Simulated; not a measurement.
**SnS under a change: uniaxial stress, 0.5 GPa compression along x**

Take SnS in the rock salt structure (space group Fm-3m, No. 225; a = 5.7437 Å) as the base. Axes: x, y, z lie along the cube axes.

Now apply this change: uniaxial stress, 0.5 GPa compression along x; all other stress components relax to zero.

Computed with PBEsol (plane waves to 420 eV, PAW, no spin-orbit coupling). Settings: 10×10×10 k-points, 0.05 eV Fermi–Dirac smearing.

The volume per atom drops by 0.062 Å³ (23.69 Å³ → 23.62 Å³) and the space group goes from Fm-3m (No. 225) to I4/mmm (No. 139). The shortest interatomic distance shrinks by 0.009 Å (2.872 Å → 2.863 Å) and the energy stays essentially unchanged. In both cells the highest filled and lowest empty levels at the sampled k-points lie 0.30 eV apart, but this is not an established band gap: the edges found are not true band extrema, and the bands may cross between the sampled points. The strain response (xx, yy, zz) comes out as (−0.32, +0.03, +0.03) %.

Final structure:

```
CELL_PARAMETERS angstrom
      0.00000     2.87273     2.87273
      2.86260     0.00000     2.87273
      2.86260     2.87273     0.00000
ATOMIC_POSITIONS crystal
  Sn 0.50000 0.50000 0.50000
  S  0.00000 0.00000 0.00000
```

Cost of the whole job for the changed cell (relaxation, final SCF and bands): very roughly 24 core-seconds.

Stability under load was not tested beyond the relaxation. A zero or small gap of SnS can be the functional's error rather than a property of the material.

The program is an electronic-structure code.
